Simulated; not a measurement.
Base system: LiTaO₃ (space group R3c, No. 161; a = 5.191 Å, c = 13.914 Å (hexagonal axes)).

(Cell as relaxed with PBE.)

Levels (PAW, earlier PAW set): PBE (420 eV, without spin-orbit coupling); r2SCAN (500 eV, without spin-orbit coupling).

Each level relaxes its own structure.

```json
[
 {"base": "volume per atom", "PBE": "10.82 Å³", "r2SCAN": "10.50 Å³"},
 {"base": "lattice parameter a", "PBE": "5.191 Å", "r2SCAN": "5.136 Å"}
]
```

The change: hydrostatic tension (pressure −1 GPa).

| quantity | PBE | r2SCAN |
|---|---|---|
| c/a ratio | 2.677 | 2.683 |
| lattice parameter a | 5.208 Å | 5.151 Å |

PBE's c/a ratio lies 0.0054 below r2SCAN's; PBE's lattice parameter a lies 0.057 Å above r2SCAN's (1.1 %). Neither level is exact; r2SCAN is the comparison here, not a measurement.

Load acts through the strain it causes; cell and atoms are relaxed under it. Whether these cells are dynamically stable was not tested.
